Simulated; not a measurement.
Consider this model of amorphous Si18Ba6O42. The frame is taken from the quench, at a set temperature of 300 K (mean kinetic temperature of the stretch 298 K), run with the CHGNet potential and a short-range wall. O atoms were pushed apart under 1.9 Å during the dynamics, to hinder bonds among them. The volume is set by the preparation, not predicted. It is a model cell: composition and starting density were chosen by hand, and all elements were melted together. The stretch lasted under a few ps.

```xyz
66
Lattice="10.0738 0.0000 0.0000 0.0000 10.0738 0.0000 0.0000 0.0000 10.0738" Properties=species:S:1:pos:R:3 pbc="T T T"
Si     3.8150     6.9265     1.8646
Si     5.5734     6.0216     9.9167
Si     3.5288     4.1263     8.8541
Si     0.8115     9.3849     6.5331
Si     1.4312     6.2888     0.0688
Si     8.3579     7.6701     7.1381
Si     3.3335     9.6866     4.4534
Si     0.0114     2.1592     5.9193
Si     4.9312     2.2180     4.7256
Si     4.9337     7.1173     4.6712
Si     8.5177     5.8103     9.5748
Si     3.2930     9.7239     1.5488
Si     2.6303     3.8543     5.8730
Si     4.6781     1.6960     0.2869
Si     0.9727     9.3501     9.4225
Si     7.8939     6.4880     4.4525
Si     9.0477     3.7328     3.3925
Si     6.8352     2.0349     2.1660
Ba     7.0874     9.1197     0.1088
Ba     9.9229     2.6725    10.0521
Ba     4.5804     8.8429     7.4610
Ba     7.4300     9.9092     4.5714
Ba     7.2309     3.7945     6.7264
Ba     1.0435     6.3532     3.8748
O      1.5225     2.6321     5.5146
O      8.5021     7.1763     8.6653
O      5.8643     1.6723     5.9000
O      1.3845     7.7161     9.3034
O      4.6739     5.7458     1.1694
O      7.3261     8.8615     6.9690
O      9.6294     9.8300     9.8980
O      5.4613     7.3704     9.0643
O      5.0152     4.7795     8.9733
O      4.0795     3.5272     5.0103
O      2.0613     5.2713     5.7870
O      9.9714     5.7973     0.3150
O      4.2910     8.3949     1.4067
O      4.9871     6.4849     6.1053
O      0.3997     4.0492     2.8275
O      8.2303     2.9324     2.1517
O      5.1242     0.5413     9.3522
O      4.0466     1.0512     1.6779
O      9.0130     2.8932     4.8855
O      2.1612     9.8508     0.4197
O      3.1528     3.5331     7.4113
O      9.9703     8.1025     6.6681
O      9.5914     2.4910     7.4317
O      6.4003     6.9980     3.9124
O      2.5984     9.3692     2.9889
O     10.0569     0.4747     5.7275
O      8.0759     5.0175     3.7693
O      2.2896     9.2654     5.6395
O      8.0389     6.4509     6.1277
O      4.7005     8.8009     4.6850
O      1.4172     9.9049     7.9342
O      2.2588     5.0391     9.3916
O      3.7414     1.1405     4.4307
O      6.0433     2.4600     0.7646
O      3.6571     2.7895     9.7593
O      2.2431     6.6784     1.5036
O      5.9306     2.5047     3.4376
O      3.8383     6.6724     3.4892
O      8.5011     4.4250     8.7152
O      7.2007     0.5071     2.1635
O      7.1648     5.9316     0.4083
O      8.9310     7.5672     3.8557
```

Calculation: PBE, scalar-relativistic without spin-orbit coupling (plane waves to 420 eV, PAW). Sampling: the zone centre alone; Fermi-Dirac width 0.02 eV; no spin polarisation.

Task: What static pressure (without the ions' kinetic part) does the frame have on this sampling and cutoff?

Result: 2.37 GPa

Task: Which atoms bear the largest forces, and how large is the r.m.s. force component?

Result: Si4 (2.83 eV/Å along [0.51, 0.60, -0.62]), Si13 (2.65 eV/Å along [0.51, -0.86, 0.05]), Si8 (2.51 eV/Å along [0.46, 0.10, 0.88]), Si11 (2.43 eV/Å along [0.05, -0.79, -0.61]), O34 (2.36 eV/Å along [-0.66, 0.73, 0.20]), Si16 (2.28 eV/Å along [-0.11, 0.74, -0.66]), O63 (2.26 eV/Å along [-0.04, 0.69, 0.72]), O53 (2.16 eV/Å along [-0.15, -0.83, -0.54]). The r.m.s. component is 0.77 eV/Å.
